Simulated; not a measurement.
Take CdTe in the zinc blende structure (space group F-43m, No. 216; a = 6.6180 Å) as the base.

The other end (x = 1) is HgTe in the zinc blende structure (space group F-43m, No. 216): 36.77 Å³/atom, gap zero.

The values are results of PBE/PAW, no SOC, not measurements.

For the base:

The volume per atom is 36.23 Å³.

The change: Hg replaces 33.3 % of the Cd, ordered in a cell of 6 atoms (starting symmetry I-4m2) and fully relaxed.

Tabulated Pauling electronegativity and covalent radius: Cd 1.69, 1.44 Å; Hg 2.00, 1.32 Å.

Starting cell:

```xyz
6
Lattice="0.0000 -3.3145 -3.3145 0.0000 -3.3145 3.3145 -9.9434 3.3145 0.0000" Properties=species:S:1:pos:R:3 pbc="T T T"
Te    -4.9717    -1.6572     1.6572
Te    -1.6572    -1.6572    -1.6572
Te    -8.2862    -1.6572    -1.6572
Hg     0.0000     0.0000     0.0000
Cd    -6.6290     0.0000     0.0000
Cd    -3.3145    -3.3145     0.0000
```

Problem. Estimate the effect on the mean first-shell distances and volume per atom.

Solution. The mean first-shell distances is Cd–Te 2.867 Å (end compound 2.866 Å), Hg–Te 2.878 Å (end compound 2.880 Å); the volume per atom goes up by 0.18 Å³ (36.23 Å³ → 36.41 Å³).

Each cell is one ordered arrangement of few atoms, which overstates ordering effects compared with a random alloy. With Hg and Te present, leaving out spin-orbit coupling can change the band edges. Stability against distortions was not tested. The final runs are not spin-polarised. The zero or small gap of Cd2HgTe3 and HgTe can change with the level of theory.
